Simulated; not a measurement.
Checking a run of the unnamed code on BeCr3 (Pm-3m, 4 atoms in the cell). The aim is a self-consistent single point with DFT, PBE, plane waves, default PAW files.

Cell that was meant: a = 3.5399 Å, b = 3.5399 Å, c = 3.5399 Å, α = 90.00°, β = 90.00°, γ = 90.00°.

Part of the input:

Unnamed-code input:
```yaml
    - { symbol: Cr, position: [0.500000, 0.500000, 0.000000], spin: 3.0 }
    - { symbol: Cr, position: [0.500000, 0.000000, 0.500000], spin: 3.0 }
    - { symbol: Be, position: [0.000000, 0.000000, 0.000000] }
basis:
  ecutrho_ratio: 1
kpoints:
  mp_grid:
    grid: [9, 9, 9]
```

Output (repeated stretches shortened):

```
WARN basis.ecutwfc = 420 eV, the default
   [... lines left out ...]
Symmetry: 48 space group operations
Space group: Pm-3m (ITA 221), of the structure as read, at distance tolerance 3.5e-5 Å
Magnetic group: BNS 221.92 (UNI 1594), of the structure as read, at distance tolerance 3.5e-5 Å
k-points: 35 of 729
Initial density: superposition of atomic densities (chi_scale 0.1, normalization cell)
Starting moments: Σ|m| = 9 μB on 3 of 4 sites
Initial wavefunctions: pseudopotential atomic-orbital guess
Eigensolver: davidson
Functional: x = pbe(κ = 0.804, μ = 0.2195149727645171), c = pbe(β = 0.06672455060314922)
SCF iter   1: F=—  HF=-10235.824456 eV  |F-HF|=—  |Δ(HF+E_count)|=         —  Δρ=3.08e-1 (↑3.08e-1 ↓1.17e-1)  dr2=2.34e1  dr2_m=1.65e1  M=0.540 μB ∫|m|=0.611 μB  β_m=0.30  ethr=3.10e-3  ⟨swp⟩=5.0  Hψ=8054  notcnv=0
Mixer restart at iter 1: flushing history
all-band conjugate gradients solve this SCF's bands
preconditioner: auto → Kerker (q_TF=auto, 2.725 Å⁻¹)
   [... lines left out ...]
SCF iter  11: F=—  HF=-10225.559252 eV  |F-HF|=—  |Δ(HF+E_count)|=  5.73e-10  Δρ=4.21e-7 (↑4.21e-7 ↓2.49e-7)  dr2=1.00e-10  dr2_m=2.50e-11  M=0.000 μB ∫|m|=0.000 μB  β_m=1.00  ethr=7.18e-12  ⟨swp⟩=2.5  Hψ=3495  notcnv=0  defer=96
SCF iter  12: F=-10225.559252 eV  HF=-10225.559252 eV  |F-HF|=5.46e-12  |Δ(HF+E_count)|=  9.09e-12  Δρ=6.07e-8 (↑5.38e-8 ↓6.07e-8)  dr2=4.06e-12  dr2_m=5.50e-14  M=0.000 μB ∫|m|=0.000 μB  ethr=1.00e-12  ⟨swp⟩=6.1  Hψ=6490  notcnv=0
SCF 1 converged in 12 iterations: F = -10225.559252 eV  dr2 = 4.06e-12
WARN: the starting moments were not kept: the SCF closed with an absolute magnetisation of 3.4e-7 μB, where they sum to 9 μB in size (3 sites) …
   [... lines left out ...]
Absolute magnetization: 0.0000 μB (∫|ρ↑−ρ↓|, with the PAW one-centre terms)
Free energy (F): -10225.559252 eV
Fermi energy:    16.381677 eV
   [... lines left out ...]
  P = ⅓ Tr σ = -4.8654 GPa (-48.654 kbar)
  The stress holds the Pulay correction, which leaves out the density cutoff's part. Without it, at fixed plane waves, as pw.x and ABINIT print it …
   [... lines left out ...]
```

Problem. Is anything amiss in this input, and did it matter?

Solution. The run is not sound. The fault is a density cutoff or grid that is too coarse. The charge density holds wave vectors up to twice those of the orbitals (four times the energy cutoff), and augmentation charges need more still. To fix it, restore the density cutoff. The run converged in 12 iterations without an error; against the sound input the free energy goes down by 21.2 meV/atom and the pressure goes from -5.63 to -4.87 GPa. The full log also holds (shortened here): “WARN basis.ecutrho_ratio = 1 (ecutrho = 420 eV) is below the records' recommended cutoff”. At a fixed set of plane waves, without the program's Pulay estimate, the pressure is -5.13 GPa against -5.70 GPa.

The sound input it was made from differs as follows (other fixes are possible):
```diff
-basis:
-  ecutrho_ratio: 1
```

With that input, the run converged in 11 iterations: free energy E − TS (on the zero of these files) -10225.4746 eV; Fermi level (on the code's own zero) 16.37 eV; pressure -5.63 GPa; size of the cell's spin moment 0.00 μB (DFT, PBE, plane waves, default PAW files).

On the sound input: the starting cell was generated: these elements placed on a structure prototype, without a prior relaxation; it need not be a known phase or ordering of this composition. The starting moments vanished: the run ended non-magnetic, which need not be the lowest state. The program warned that a starting moment was not kept. With a pressure of about -6 GPa the cell is away from its equilibrium volume at this level. The unnamed code's pressure includes its estimate of the finite-basis (Pulay) stress.
